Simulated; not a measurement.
Start from Sb (space group R-3m, No. 166; a = 4.3197 Å, c = 11.0234 Å (hexagonal axes); relaxed with 0.1 eV smearing). Axes: x lies along a and z along c of the hexagonal cell.

All numbers come from Kohn–Sham DFT with the PBE-D3(BJ) functional, run with PAW and 420 eV plane waves, no spin-orbit coupling.

Now apply this change: uniaxial stress, 0.5 GPa compression along x; all other stress components relax to zero.

Task: What does the calculation give for the strain response after the change?

Result: The strain response (xx, yy, zz) amounts to (−0.89, +0.32, +0.31) %.

Stability under load was not tested beyond the relaxation.
